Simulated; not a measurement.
**By hand: formation energy of the neutral Sn_i in SnO2 (rutile, P4₂/mnm)**

This concerns the formation energy of the neutral Sn_i in SnO2 (rutile, P4₂/mnm). Reaction: Sn (white tin) + 24 SnO2 (rutile) → cell A.

A: a supercell of 72 sites of SnO2 (rutile, P4₂/mnm) with Sn off the lattice sites (6 O at 2.01–2.14 Å); partly filled levels with PBE (the host is an insulator; the electrons that the donor Sn_i brings sit in gap states or at the bottom of the conduction band); spin state with PBE: run without spin.

Method: PAW, neutral cells at 0 K with nuclei at rest, on structures from PBE. The program runs with its default PAW set. Other levels take these structures. The lattices are those relaxed with PBE, so at other levels the solids can be strained, which adds to the spread. Larger cells are relaxed from a start prepared with the learned potential CHGNet, on a coarser mesh till forces fall under 0.03 eV/Å, which some starts already meet. A dispersion term (D3(BJ), or D4 for r2SCAN) was computed beside these levels and is taken off wherever the name lacks it. Spin-orbit coupling is left out. Mesh and cell size may move defect energies by 0.1 eV or more. The value holds for the reservoirs listed; other chemical potentials shift it. Cell A has symmetry P2/m and got no random move, so less symmetric positions, which may lie lower, weren't tried.

Total energies of the cells in eV, at zero smearing width. They compare only within one column; the weights balance every element.

```
cell            atoms  weight            PBE      r2SCAN+D4
--------------  -----  ------  -------------  -------------
A: SnO2:Sn_i       73      +1  -177834.11739  -178267.74883
Sn (white tin)      2    −1/2   -12048.34329   -12077.28867
SnO2 (rutile)      72      −1  -171815.63342  -172235.17981
```

PBE: (-177834.11739) − 1/2 × (-12048.34329) − (-171815.63342) = 5.688 eV.

r2SCAN+D4: (-178267.74883) − 1/2 × (-12077.28867) − (-172235.17981) = 6.075 eV.

What follows from the PBE value: The value above is the Sn-rich limit, with Sn (white tin) as reservoir. The host forms with -1.63 eV/atom at this level, so before it gives way to its other element Δμ(Sn) can go down to -1.63 × 3 = -4.89 eV (other compounds may narrow the range). The defect takes up 1 Sn, so the Sn-poor limit is 5.69 − 1 × (-4.89) = 10.58 eV.

With the reservoirs of the reaction as written, and without entropy terms or charged states, the share of sites that hold the defect in equilibrium is exp(−5.69 eV/k_BT) = 2.1×10^-29 at 1000 K.
